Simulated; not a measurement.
An input for TaS2-1T alone, frozen as in the stack:

Input:
```yaml
crystal:
  lattice:
    - [6.523940563, 0.000000029, 0.0]
    - [-3.261970306, 5.649898246, 0.0]
    - [0.0, 0.0, 24.167]
  atoms:
    - { symbol: S, position: [0.0, 0.0, 0.507514943] }
    - { symbol: S, position: [0.000216703, 0.500074145, 0.507641289] }
    - { symbol: S, position: [0.499857442, -0.000216703, 0.507641289] }
    - { symbol: S, position: [0.499925855, 0.500142558, 0.507641289] }
    - { symbol: Ta, position: [0.333325416, 0.166750712, 0.57269673] }
    - { symbol: Ta, position: [0.333333333, 0.666666667, 0.57283069] }
    - { symbol: Ta, position: [0.833249288, 0.166574704, 0.57269673] }
    - { symbol: Ta, position: [0.833425296, 0.666674584, 0.57269673] }
    - { symbol: S, position: [0.166649447, 0.833465311, 0.637955671] }
    - { symbol: S, position: [0.166534689, 0.333184136, 0.637955671] }
    - { symbol: S, position: [0.666815864, 0.833350553, 0.637955671] }
    - { symbol: S, position: [0.666666667, 0.333333333, 0.637916888] }
  symmetry: { detect: true }
basis:
  ecutwfc: 420
  ecutrho_ratio: 4
  xc_grid: 2
kpoints:
  mp_grid: { grid: [6, 6, 1] }
hamiltonian:
  xc: pbe
  dispersion: d3bj
  pseudopotentials: { kind: paw }
scf:
  n_extra_bands: 20
  occupations: { method: fermi_dirac, width: 0.05 }
output:
  forces: true
  eigenvalues: true
efield:
  axis: 3
  dipole_correction: true
```

Method: PBE+D3(BJ) (plane waves to 420 eV, PAW). Spin–orbit coupling is left out; the runs are not spin-polarised. Its k-point mesh 6×6×1, Fermi–Dirac width 0.05 eV. A dipole correction is on.

Write the closing report of this run, without the band table and long remarks, to eight decimals at most.


```
SCF converged after 6 iterations
Free energy (F): -46961.188708 eV
Harris-Foulkes:  -46961.188707 eV  (|F-HF|=2.72e-7)
Internal energy: -46961.135601 eV  (E = F + TS)
E sigma→0 (E₀):  -46961.162154 eV
Entropy (-TS):   -0.053107 eV (-4.426 meV/atom)
Fermi energy:    -1.032867 eV
Dipole field:    D = -0.000147 V/Å  (p = -0.000725 e·Å, saw-weighted, corrected)
Work function:   Φ+ = 5.0384 eV   Φ− = 5.0349 eV
Levels:          The Fermi level and band energies are counted from a zero that moves with the ramp; work functions are not
--- Per-component energies (eV) ---
  E_band       = -1900.353224
  E_kinetic    = 2328.814387
  E_local      = -71239.506472  (includes V_loc(G=0)·N_el)
  E_nonlocal   = 286.159177
  E_hartree    = 34369.694086
  E_xc         = -1655.641056
  E_vxc        = -1522.058491  (∫ρ·V_xc dr)
  E_paw        = -38389.846043  (= ΣΔE_a)
  E_vpaw       = -493.123403  (= ΣTr[D̂ρ^β])
  E_aug_tail   = 0.000613  (compensation charges beyond the density's cutoff)
  E_efield     = 0.000000  (sawtooth field / dipole correction)
  E_vefield    = 0.000006  (∫n·V_field dr)
  E_ewald      = 27342.773024
  E_disp       = -3.583316  (pairwise vdW)
  E_smearing   = -0.053107  (= −TS)
  E_closure    = 0.000000  (closes the sum)
  Σ components = -46961.188708   (vs F -46961.188708, Δ=0.00e0)
--- Forces (eV/Å), atoms counted from 1 ---
  atom   1  S     0.00000000     0.00000000    -0.01594912
  atom   2  S     -0.00574823    -0.00334872    -0.03966644
  atom   3  S     -0.00002596     0.00665247    -0.03966644
  atom   4  S      0.00577419    -0.00330376    -0.03966644
  atom   5  Ta    -0.00038940    -0.00601109     0.03244208
  atom   6  Ta     0.00000000     0.00000000     0.02537165
  atom   7  Ta     0.00540046     0.00266831     0.03244208
  atom   8  Ta    -0.00501106     0.00334277     0.03244208
  atom   9  S     -0.00024614    -0.00153193     0.00379122
  atom  10  S      0.00144976     0.00055281     0.00379122
  atom  11  S     -0.00120363     0.00097913     0.00379122
  atom  12  S     0.00000000     0.00000000     0.00090910
  max |Σ_I F_I| component: 3.22e-5 eV/Å
```

Cost: roughly 40 core-seconds.
